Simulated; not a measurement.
Levels about the gap of amorphous Al32O48 (80 atoms in a cell of 946 Å³, 2.86 g/cm³; zone centre alone, so wide bands show as single levels with stretches between that a denser mesh fills), at the geometry that PBE relaxed, where it gives 0.1 GPa on a denser mesh. The participation number counts the atoms over which a state spreads; weights are charges in smoothed Voronoi cells. The levels come from a single point, so bond lengths are those of that geometry. Method of the levels: PBE, scalar-relativistic without spin-orbit coupling. Sampling: the zone centre alone; Fermi-Dirac width 0.02 eV; no spin polarisation. At PBE the levels at the filled edge of the gap are localised (band-tail or defect states), and the nearest spread-out levels lie 4.0 eV apart at the zone centre.

Preparation: random packing, a CHGNet melt and quench, and a DFT relaxation. O atoms were pushed apart under 1.9 Å during the dynamics, to hinder bonds among them. The hot cell started wider than the set density and was brought back towards it in steps. It is the lowest in DFT energy of 2 quenches. It is a model cell: composition and starting density were chosen by hand, and all elements were melted together. No dispersion term was used. Its density started from a set value of 2.97 and ended at 2.86 g/cm³. Cooling (nominally 340 K/ps over its main leg) ran many orders faster than in experiment, which tends to leave more defects and strain. One small periodic cell is one sample of the glass; other quenches scatter about these values. Volume and shape were free in the relaxation.

```csv
"E - E(highest filled), eV",filling,participation number,largest on,weight O,weight Al
-0.51,filled,8.2,"O, 2 neighbours",0.95,0.05
-0.49,filled,8.2,"O, 2 neighbours",0.94,0.06
-0.31,filled,6.9,"O, 2 neighbours",0.94,0.06
-0.19,filled,8.3,"O, 3 neighbours",0.95,0.05
-0.15,filled,2.9,"O, 2 neighbours",0.94,0.06
-0.06,filled,4.7,"O, 2 neighbours",0.95,0.05
0.00,filled,4.9,"O, 2 neighbours",0.95,0.05
3.29,empty,47.7,"Al, 3 neighbours",0.59,0.41
4.71,empty,16.1,"Al, 3 neighbours",0.53,0.47
5.10,empty,12.0,"Al, 3 neighbours",0.54,0.46
5.39,empty,29.5,"Al, 4 neighbours",0.61,0.39
5.84,empty,40.7,"Al, 5 neighbours",0.66,0.34
5.88,empty,32.7,"Al, 4 neighbours",0.60,0.40
6.10,empty,48.9,"Al, 5 neighbours",0.64,0.36
```

Most localised among these is the filled level at -0.15 eV, on a O atom, which has 2 neighbours (Al 1.74 Å, Al 1.77 Å).
